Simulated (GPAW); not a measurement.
# Worked example: self-consistent single point of YN (I4mm, 2 atoms in the cell) in GPAW

Method of the run: PBE, GPAW PAW datasets PBE (gpaw-data 1.0.1) (plane waves; GPAW 25.7.0).

Input:

```python
from ase import Atoms
from ase.units import GPa
from gpaw import GPAW, PW, FermiDirac

atoms = Atoms(['Y', 'N'],
              cell=[[0.000000, 2.427800, 2.427800],
                    [2.427800, 0.000000, 2.427800],
                    [2.427800, 2.427800, 0.000000]],
              positions=[[-0.000000, -0.000000, 0.049998],
                         [2.427800, 2.427800, 2.427800]],
              pbc=True)

calc = GPAW(mode=PW(900),
            xc='PBE',
            kpts=(5, 5, 5),
            occupations=FermiDirac(0.01),
            nbands=-6,
            convergence={'forces': 0.001, 'bands': -4},
            symmetry={'symmorphic': False, 'tolerance': 0.0005},
            maxiter=120,
            txt='-')

atoms.calc = calc

energy = atoms.get_potential_energy()
print('Energy (eV):', round(energy, 6))
forces = atoms.get_forces()
print('Forces (eV/Ang):')
print(forces.round(5))
stress = atoms.get_stress()
print('Stress (GPa, Voigt):', (stress / GPa).round(4))
```

The program printed (abridged):

```
Input parameters:
  convergence: {bands: -4,
                forces: 0.001}
  kpts: [5 5 5]
  maxiter: 120
  mode: {ecut: 900.0000000000001,
         name: pw}
  nbands: -6
  occupations: {fixmagmom: False,
                name: fermi-dirac,
                width: 0.01}
  symmetry: {symmorphic: False,
             tolerance: 0.0005}
  xc: PBE

species:
  Y:
    name: Yttrium
    Z: 39.0
    valence: 11
    core: 28
    charge: 0.0
    file: Y.PBE.gz

    # Using partial waves for Y as LCAO basis

  N:
    name: Nitrogen
    Z: 7.0
    valence: 5
    core: 2
    charge: 0.0
    file: N.PBE.gz

    # Using partial waves for N as LCAO basis

Reference energy: -93573.105437  # eV

Spin-paired calculation

Convergence criteria:
 Maximum [total energy] change in last 3 cyles: 0.0005 eV / valence electron
 Maximum integral of absolute [dens]ity change: 0.0001 electrons / valence electron
 Maximum integral of absolute [eigenst]ate change: 4e-08 eV^2 / valence electron
 Maximum change in the atomic [forces] across last 2 cycles: 0.001 eV/Ang OR
Maximum error relative to the maximum force is below inf
 Maximum number of scf [iter]ations: 120

Symmetries present (total): 8
Symmetries with fractional translations: 0
125 k-points: 5 x 5 x 5 Monkhorst-Pack grid
18 k-points in the irreducible part of the Brillouin zone
       k-points in crystal coordinates                weights
   0:     0.00000000    0.00000000    0.00000000          1/125
   1:     0.20000000    0.00000000    0.20000000          4/125
   2:     0.20000000    0.20000000    0.00000000          2/125
   [... 7 lines left out ...]
          ...
  17:     0.40000000    0.40000000    0.40000000          8/125

Wave functions: Plane wave expansion
  Cutoff energy: 900.000 eV
  Number of coefficients (min, max): 1736, 1807
  Pulay-stress correction: 0.000000 eV/Ang^3 (de/decut=0.000000)

Occupation numbers: Fermi-Dirac:
  width: 0.0100  # eV

Eigensolver

Densities:
  Coarse grid: 24*24*24 grid
  Fine grid: 48*48*48 grid
  Total Charge: 0.000000

Density mixing:
  Method: separate
  Backend: pulay
  Linear mixing parameter: 0.05
  old densities: 5
  Damping of long wavelength oscillations: 50

Hamiltonian:
  XC and Coulomb potentials evaluated on a 48*48*48 grid
  External potential:
    NoExternalPotential

XC parameters: PBE with 2 nearest neighbor stencil

Number of atoms: 2
Number of atomic orbitals: 17
Number of bands in calculation: 14
Number of valence electrons: 16
Bands to converge: 10

Density initialized from atomic densities
  14 bands from LCAO basis set

Atomic positions and initial magnetic moments

Positions:
   0 Y     -0.000000   -0.000000    0.049998    ( 0.0000,  0.0000,  0.0000)
   1 N      2.427800    2.427800    2.427800    ( 0.0000,  0.0000,  0.0000)

Unit cell:
           periodic     x           y           z      points  spacing
  1. axis:    yes    0.000000    2.427800    2.427800    24     0.1168
  2. axis:    yes    2.427800    0.000000    2.427800    24     0.1168
  3. axis:    yes    2.427800    2.427800    0.000000    24     0.1168

  Lengths:   3.433428   3.433428   3.433428
  Angles:   60.000000  60.000000  60.000000

Effective grid spacing dv^(1/3) = 0.1275

     iter     time        total  log10-change:
                         energy   eigst   dens  force
iter:   1 --:--:--   -18.655120   +0.36
iter:   2 --:--:--   -17.962313   -0.98  -0.85
iter:   3 --:--:--   -16.581865   -0.67  -0.91
iter:   4 --:--:--   -16.560857   -1.61  -1.30
iter:   5 --:--:--   -16.567522   -1.62  -1.42
iter:   6 --:--:--   -16.566062c  -2.62  -2.25
iter:   7 --:--:--   -16.566589c  -3.03  -2.33
iter:   8 --:--:--   -16.562497c  -2.88  -2.38
iter:   9 --:--:--   -16.562484c  -4.64  -3.28
iter:  10 --:--:--   -16.562438c  -4.33  -3.11
iter:  11 --:--:--   -16.562419c  -5.61  -3.60
iter:  12 --:--:--   -16.562419c  -6.61  -4.09c
iter:  13 --:--:--   -16.562419c  -7.79c -4.26c
iter:  14 --:--:--   -16.562418c  -7.22  -4.34c
iter:  15 --:--:--   -16.562418c  -7.71c -4.44c -2.68
iter:  16 --:--:--   -16.562418c  -8.52c -4.45c -2.47
iter:  17 --:--:--   -16.562418c  -8.74c -4.49c -2.80
iter:  18 --:--:--   -16.562418c  -7.83c -4.52c -2.64
iter:  19 --:--:--   -16.562418c  -8.43c -5.06c -3.79c

Converged after 19 iterations.

Dipole moment: (0.000000, 0.000000, -0.855955) |e|*Ang

Energy contributions relative to reference atoms: (reference = -93573.105437)

Kinetic:        +17.509299
Potential:      -17.179094
External:        +0.000000
XC:             -16.718144
Entropy (-ST):   -0.000000
Local:           -0.174479
SIC:             +0.000000
--------------------------
Free energy:    -16.562418
Extrapolated:   -16.562418

Showing only first 2 kpts
 Kpt  Band  Eigenvalues  Occupancy
  0     6      8.65181    2.00000
  0     7      8.65677    2.00000
  0     8     11.83678    0.00000
  0     9     11.86261    0.00000

  1     6      8.19675    2.00000
  1     7      8.22425    2.00000
  1     8     10.48382    0.00000
  1     9     13.78987    0.00000

Fermi level: 8.83898

Gap: 0.363 eV
Transition (v -> c):
  (s=0, k=0, n=7, [0.00, 0.00, 0.00]) -> (s=0, k=15, n=8, [0.40, 0.40, 0.00])
Direct/indirect transitions are different
Direct gap: 0.780 eV
Transition at: (s=0, k=15, n=7, [0.40, 0.40, 0.00])
Energy (eV): -16.562418

Forces in eV/Ang:
  0 Y     0.00000    0.00000   -0.00091
  1 N     0.00000    0.00000    0.00173

Stress tensor:
    -0.027964     0.000000    -0.000000
     0.000000    -0.027964     0.000000
    -0.000000     0.000000    -0.031869
Stress (GPa, Voigt): [-4.4803 -4.4803 -5.106   0.     -0.      0.    ]
```

The run converged in 19 iterations. GPAW prints stress with tension positive.

At such cutoffs GPAW's stress carries a finite-basis (Pulay) error, which enters relaxed cells too; its log prints stress with tension positive.

The starting cell has typed, rounded lattice constants, without a prior relaxation at this level. Its lattice was rescaled by up to half a per cent. One atom was moved a little off its site on purpose. Another mesh or the band path of this cell gives a smaller gap, so this value is not converged in the mesh.
